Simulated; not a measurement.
Terminations of the (115) surface of germanium, measured from the surface '2 pairs of surface atoms bonded, H on every dangling bond'. Atoms come from or go to: Cl: ½ Cl2(g), H: ½ H2(g). ΔE is the energy of forming the row's surface from that one (negative: more stable at these reservoirs); the vacuum level's shift is aligned on the shared bottom. No zero-point or thermal terms. These are constructed structures in small cells; real faces may alloy, dewet or reconstruct in larger ones, and not all known structures of the face are among them. Slabs of about 15 Å with all that they carry, Fermi-Dirac smearing of 0.025 eV. Bottom of the slabs: built like the top, H on every dangling bond, free. Relaxed from the named starts with such symmetry as they have, on meshes of like density; energies extrapolated to zero smearing; no spin-orbit coupling, no U. Spin-polarised runs, if any, are marked in brackets, and their order is one that fits the cell; the others ran without spin. Where a second, spin-polarised start was run, the lower counts. A dash marks a value that is undefined for that row (no clear gap, or no work function of a gapped slab) or was not read reliably on its mesh.

Method: PBE (plane waves to 420 eV, PAW).

```csv
surface,atoms added per 1x1,ΔE per 1x1 (eV),slab gap (eV),shift of the vacuum level (eV)
"2 pairs of surface atoms bonded, H on 5 of 6 dangling bonds, none on a one-bond Ge at depth 0.8 Å [spin, 1.0 μB a cell]",-0.5 H,0.35,?,0.06
"2 pairs of surface atoms bonded, H on 5 of 6 dangling bonds, none on a paired Ge at depth 0.0 Å [spin, 1.0 μB a cell]",-0.5 H,0.36,0.27,0.03
"2 pairs of surface atoms bonded, Cl on 5 of 6 dangling bonds, none on a paired Ge at depth 0.0 Å [spin, 1.0 μB a cell]","+2.5 Cl, -3 H",-3.14,0.23,1.40
"2 pairs of surface atoms bonded, one Cl, on a paired Ge at depth 1.1 Å [spin, 0.9 μB a cell]","+0.5 Cl, -3 H",?,–,0.42
"2 pairs of surface atoms bonded, Cl on every dangling bond","+3 Cl, -3 H",-4.16,0.87,1.58
"2 pairs of surface atoms bonded, Cl on both atoms of one pair (paired Ge at depth 1.1 Å), H elsewhere","+1 Cl, -1 H",-1.48,0.90,0.60
"2 pairs of surface atoms bonded, Cl on both atoms of one pair (paired Ge at depth 0.0 Å) alone","+1 Cl, -3 H",-0.42,?,0.96
"2 pairs of surface atoms bonded, H on a paired Ge at depth 1.1 Å, Cl on the other 5 dangling bonds","+2.5 Cl, -2.5 H",?,0.89,1.46
"2 pairs of surface atoms bonded, Cl on a one-bond Ge at depth 0.8 Å, H on the other 5 dangling bonds","+0.5 Cl, -0.5 H",-0.76,0.89,0.37
"2 pairs of surface atoms bonded, H on a paired Ge at depth 0.0 Å, Cl on the other 5 dangling bonds","+2.5 Cl, -2.5 H",-3.50,0.87,1.37
"2 pairs of surface atoms bonded, one H, on a paired Ge at depth 0.0 Å [spin, 0.9 μB a cell]",-2.5 H,1.25,–,0.13
"2 pairs of surface atoms bonded, Cl on both atoms of one pair (paired Ge at depth 0.0 Å), H elsewhere","+1 Cl, -1 H",-1.46,0.93,0.90
```

Some entries are withheld; supply them.


- 2 pairs of surface atoms bonded, H on 5 of 6 dangling bonds, none on a one-bond Ge at depth 0.8 Å [spin, 1.0 μB a cell], slab gap (eV): 0.28
- 2 pairs of surface atoms bonded, one Cl, on a paired Ge at depth 1.1 Å [spin, 0.9 μB a cell], ΔE per 1x1 (eV): 0.42
- 2 pairs of surface atoms bonded, Cl on both atoms of one pair (paired Ge at depth 0.0 Å) alone, slab gap (eV): 0.36
- 2 pairs of surface atoms bonded, H on a paired Ge at depth 1.1 Å, Cl on the other 5 dangling bonds, ΔE per 1x1 (eV): -3.53
